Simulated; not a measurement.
**SrTiO3: response to strain**

Consider SrTiO$_{3}$ in the cubic perovskite structure (space group Pm-3m, No. 221; a = 3.936 Å). Axes: x, y, z lie along the cube axes.

Strains are applied to the cell and any free atomic positions relax; under biaxial strain the out-of-plane vector relaxes too.

The values are results of an electronic-structure code, PBE, PAW, cutoff 420 eV, scalar-relativistic without spin-orbit coupling, not measurements.

| biaxial strain, plane normal [111], relaxed out of plane (%) | band gap (eV) |
|---|---|
| 0 | 1.84 |
| 0.5 | 1.80 |
| 1 | ? |
| 1.5 | 1.72 |
| 2 | 1.68 |
| 2.5 | 1.64 |

Task: Fit E_g = E₀ + Dε (ε in %) to the rows shown and predict the withheld row.

Result: Least squares on the printed values gives E₀ = 1.84 eV, D = -80.0 meV per % of strain (largest residual 0.00 eV); this predicts 1.76 eV, and the run gives 1.76 eV, in agreement.

Stability against distortions was not tested. The final runs are not spin-polarised. Many cubic perovskites are stable only at high temperature; tilts and polar distortions were not tested.
